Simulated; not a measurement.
```
CELL_PARAMETERS angstrom
     -0.00179     6.63994     6.63994
      6.63814     0.00000     6.63814
      6.63814     6.63814     0.00000
ATOMIC_POSITIONS crystal
  Cd 0.98730 0.00423 0.00423
  Cd 0.00350 0.00947 0.49351
  Cd 0.00350 0.49351 0.00947
  Cd 0.00350 0.49351 0.49351
  Cd 0.49885 0.01015 0.01015
  Cd 0.49885 0.01015 0.48084
  Cd 0.49885 0.48084 0.01015
  In 0.50395 0.49868 0.49868
  Te 0.12620 0.12248 0.12248
  Te 0.12620 0.12248 0.62884
  Te 0.12620 0.62884 0.12248
  Te 0.12481 0.62506 0.62506
  Sb 0.62899 0.12367 0.12367
  Te 0.62310 0.12320 0.62685
  Te 0.62310 0.62685 0.12320
  Te 0.62310 0.62685 0.62685
```

The mixing enthalpy is taken against the end members in the zinc blende type, relaxed in the same cell and mesh.

Calculation: PBE (plane waves to 420 eV, PAW). Spin–orbit coupling is left out; with elements this heavy it can move edges by tenths of an eV. Its k-point mesh 4×4×4, Fermi–Dirac width 0.01 eV.

Give the composition and order of this alloy cell, and its volume, bond lengths, mixing enthalpy and gap.

A 16-atom cell of (In,Cd)(Sb,Te) started in the zinc blende structure, site fractions In 0.125, Cd 0.875, Sb 0.125, Te 0.875, short-range order -0.14 among the nearest mixed sites of the first mixed sublattice (0 is random, a negative value favours unlike neighbours), space group R3m at the end, an ordered arrangement that its symmetry holds.
volume per atom: 36.58 Å³
Cd–Te bonds (within 1.22 times the sum of covalent radii): 2.898 Å on average, from 2.846 to 2.947 (24)
Cd–Sb bonds (within 1.22 times the sum of covalent radii): 2.741 Å on average, from 2.739 to 2.748 (4)
In–Te bonds (within 1.22 times the sum of covalent radii): 2.886 Å on average, from 2.879 to 2.907 (4)
mixing enthalpy per site of the first mixed sublattice: 81 meV
departure of the mean lattice parameter from Vegard's line: +0.3 %
PBE gap over the mesh and listed points off it: closed or nearly so
